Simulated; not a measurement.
## (MgTe)6/(HgSe)12 zinc blende (001) superlattice on MgTe (MgTe held in this type, which need not be the stable form)

A (001) superlattice of 6 double layers of MgTe and 12 of HgSe (both in the zinc blende type), in-plane lattice that of MgTe; the cell holds Mg6Te6Hg12Se12; its two interfaces are unlike, and offsets are their mean (MgTe held in this type, which need not be the stable form).

These are PBE (plane waves to 420 eV, PAW) values and carry that method's errors. Spin–orbit coupling is left out; with elements this heavy it can move edges by tenths of an eV. Its k-point mesh 7×7×1, Fermi–Dirac width 0.01 eV.

* **period**: 54.77 Å
* **in-plane lattice vector**: 4.603 Å
* **strain of bulk HgSe held on this lattice, in plane and along the normal**: +3.99 %, then -5.94 %
* **PBE gap of the superlattice over the mesh and listed points off it**: under 0.05 eV

```yaml
crystal:
  lattice:
    - [4.60327, 0.00000, 0.00000]
    - [0.00000, 4.60327, 0.00000]
    - [0.00000, 0.00000, 54.76833]
  atoms:
    - { symbol: Mg, position: [0.00000, 0.00000, 0.99356] }
    - { symbol: Te, position: [0.50000, 0.00000, 0.02315] }
    - { symbol: Mg, position: [0.50000, 0.50000, 0.05265] }
    - { symbol: Te, position: [0.00000, 0.50000, 0.08248] }
    - { symbol: Mg, position: [0.00000, 0.00000, 0.11208] }
    - { symbol: Te, position: [0.50000, 0.00000, 0.14189] }
    - { symbol: Mg, position: [0.50000, 0.50000, 0.17149] }
    - { symbol: Te, position: [0.00000, 0.50000, 0.20128] }
    - { symbol: Mg, position: [0.00000, 0.00000, 0.23088] }
    - { symbol: Te, position: [0.50000, 0.00000, 0.26068] }
    - { symbol: Mg, position: [0.50000, 0.50000, 0.29033] }
    - { symbol: Te, position: [0.00000, 0.50000, 0.31980] }
    - { symbol: Hg, position: [0.00000, 0.00000, 0.35072] }
    - { symbol: Se, position: [0.50000, 0.00000, 0.37800] }
    - { symbol: Hg, position: [0.50000, 0.50000, 0.40494] }
    - { symbol: Se, position: [0.00000, 0.50000, 0.43184] }
    - { symbol: Hg, position: [0.00000, 0.00000, 0.45872] }
    - { symbol: Se, position: [0.50000, 0.00000, 0.48561] }
    - { symbol: Hg, position: [0.50000, 0.50000, 0.51249] }
    - { symbol: Se, position: [0.00000, 0.50000, 0.53938] }
    - { symbol: Hg, position: [0.00000, 0.00000, 0.56627] }
    - { symbol: Se, position: [0.50000, 0.00000, 0.59317] }
    - { symbol: Hg, position: [0.50000, 0.50000, 0.62006] }
    - { symbol: Se, position: [0.00000, 0.50000, 0.64695] }
    - { symbol: Hg, position: [0.00000, 0.00000, 0.67383] }
    - { symbol: Se, position: [0.50000, 0.00000, 0.70072] }
    - { symbol: Hg, position: [0.50000, 0.50000, 0.72760] }
    - { symbol: Se, position: [0.00000, 0.50000, 0.75448] }
    - { symbol: Hg, position: [0.00000, 0.00000, 0.78136] }
    - { symbol: Se, position: [0.50000, 0.00000, 0.80826] }
    - { symbol: Hg, position: [0.50000, 0.50000, 0.83515] }
    - { symbol: Se, position: [0.00000, 0.50000, 0.86208] }
    - { symbol: Hg, position: [0.00000, 0.00000, 0.88894] }
    - { symbol: Se, position: [0.50000, 0.00000, 0.91589] }
    - { symbol: Hg, position: [0.50000, 0.50000, 0.94277] }
    - { symbol: Se, position: [0.00000, 0.50000, 0.96994] }
```
